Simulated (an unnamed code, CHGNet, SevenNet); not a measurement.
# Y5Si3 (P6₃/mcm, No. 193; structure not from a measured cell): properties by level of theory

```tsv
level (code)	lattice constant a (Å)	lattice parameter c (Å)
CHGNet 0.3.0 (CHGNet)	(withheld)	6.265
SevenNet-0 (SevenNet)	8.467	(withheld)
PBEsol (unnamed code)	8.374	(withheld)
PBE-D3(BJ) (unnamed code)	8.373	6.281
PBE-D4 (unnamed code)	(withheld)	(withheld)
```

Question: Complete the blanks.

Answer: 
- CHGNet 0.3.0 (CHGNet), lattice constant a (Å): 8.537
- SevenNet-0 (SevenNet), lattice parameter c (Å): 6.375
- PBEsol (unnamed code), lattice parameter c (Å): 6.288
- PBE-D4 (unnamed code), lattice constant a (Å): 8.391
- PBE-D4 (unnamed code), lattice parameter c (Å): 6.302

Caveats: the relaxation could not lower the start's symmetry, so the cell can be a saddle point above a distorted one (CHGNet 0.3.0, SevenNet-0, PBEsol, PBE-D3(BJ), PBE-D4). The unnamed code's density-functional and Hartree–Fock values are scalar-relativistic unless marked +SOC, with PAW data made under PBE.

Computed values are for the static lattice.
